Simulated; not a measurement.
Input:

```
InP
1.0
    0.00000     3.01059     2.85753
    3.01059     0.00000     2.85753
    3.01059     3.01059     0.00000
In P
1 1
Direct
  0.00000   0.00000   0.00000
  0.25000   0.25000   0.25000
```

Calculation: PBE with spin-orbit coupling, rigid bands (plane waves, PAW). Condition of this run: biaxial stress in (001) of -2 GPa (compression positive) (the target of the relaxation). Geometry: cell and atoms relaxed with PBEsol, then loaded as said.

Q: Predict the hole conductivity mass (n e² τ/σ) at 300 K, by direction if it differs.

A: 0.47 (x), 0.47 (y), 0.148 (z) mₑ.

Q: Predict the electron conductivity mass (n e² τ/σ) at 300 K, by direction if it differs.

A: 0.060 (x), 0.060 (y), 0.046 (z) mₑ.

Q: And the band gap?

A: 0.40 eV at this level; semilocal functionals usually fall short of the measured gap.

Rigid bands, one relaxation time for all states, no polarons. Geometry: cell and atoms relaxed with PBEsol.
